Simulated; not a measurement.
A structure of GaSe on GaSe (facing atoms over hollows or bridges) off equilibrium:

```yaml
crystal:
  lattice:
    - [3.77091, 0.00000, 0.00000]
    - [-1.88546, 3.26571, 0.00000]
    - [0.00000, 0.00000, 30.90000]
  atoms:
    - { symbol: Se, position: [0.66667, 0.33333, 0.29126] }
    - { symbol: Ga, position: [0.33333, 0.66667, 0.32913] }
    - { symbol: Ga, position: [0.33333, 0.66667, 0.40874] }
    - { symbol: Se, position: [0.66667, 0.33333, 0.44660] }
    - { symbol: Se, position: [0.33333, 0.66667, 0.55340] }
    - { symbol: Ga, position: [0.66667, 0.33333, 0.59126] }
    - { symbol: Ga, position: [0.66667, 0.33333, 0.67087] }
    - { symbol: Se, position: [0.33333, 0.66667, 0.70874] }
```

Calculation: PBE+D3(BJ) (plane waves to 420 eV, PAW). No spin–orbit coupling. Its k-point mesh 9×9×1, Fermi–Dirac width 0.01 eV. A dipole correction is on.

### Question
What forces act on the atoms (eV/Å, in the order given)?

### Answer
| atom | Fx | Fy | Fz |
|---|---|---|---|
| Se1 | 0.000 | 0.000 | -0.081 |
| Ga2 | 0.000 | 0.000 | 0.178 |
| Ga3 | 0.000 | 0.000 | -0.151 |
| Se4 | 0.000 | 0.000 | 0.092 |
| Se5 | 0.000 | 0.000 | -0.092 |
| Ga6 | 0.000 | 0.000 | 0.151 |
| Ga7 | 0.000 | 0.000 | -0.177 |
| Se8 | 0.000 | 0.000 | 0.081 |
